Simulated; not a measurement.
Start of a relaxation of Be(Se,Te) alloy cell Be4Se3Te (zinc blende start), prepared with a machine-learned potential:

```
CELL_PARAMETERS angstrom
      0.00115     5.28201     5.27658
      5.27773     0.00000     5.27773
      5.27658     5.28201     0.00115
ATOMIC_POSITIONS crystal
  Be 0.99571 0.99059 0.99571
  Be 0.01244 0.98756 0.51244
  Be 0.99571 0.51798 0.99571
  Be 0.99736 0.50264 0.49736
  Be 0.51244 0.98756 0.01244
  Be 0.49572 0.99059 0.49572
  Be 0.49736 0.50264 0.99736
  Be 0.49572 0.51798 0.49572
  Te 0.12271 0.12729 0.12271
  Se 0.12459 0.12800 0.62459
  Se 0.12688 0.62312 0.12688
  Se 0.12459 0.62281 0.62459
  Se 0.62459 0.12800 0.12459
  Te 0.62271 0.12729 0.62271
  Se 0.62459 0.62281 0.12459
  Se 0.62688 0.62312 0.62688
```

All values below come from PBE (plane waves to 420 eV, PAW). Spin–orbit coupling is left out. Its k-point mesh 4×4×4, Fermi–Dirac width 0.01 eV.

Held fixed: nothing of the cell; free forces relaxed under 0.03 eV/Å.

Q: What does it relax into, and how much energy is released?

A: The energy falls by 0.052 eV, and the end has space group Amm2, which the start had and the run cannot lower.

```
CELL_PARAMETERS angstrom
      0.00064     5.30185     5.30634
      5.30698     0.00000     5.30698
      5.30634     5.30185     0.00064
ATOMIC_POSITIONS crystal
  Be 0.99503 0.99393 0.99503
  Be 0.01148 0.98852 0.51148
  Be 0.99503 0.51600 0.99503
  Be 0.99879 0.50121 0.49879
  Be 0.51148 0.98852 0.01148
  Be 0.49503 0.99393 0.49503
  Be 0.49879 0.50121 0.99879
  Be 0.49503 0.51600 0.49503
  Te 0.12510 0.12490 0.12510
  Se 0.12508 0.12461 0.62508
  Se 0.12439 0.62561 0.12439
  Se 0.12508 0.62523 0.62508
  Se 0.62508 0.12461 0.12508
  Te 0.62510 0.12490 0.62510
  Se 0.62508 0.62523 0.12508
  Se 0.62439 0.62561 0.62439
```
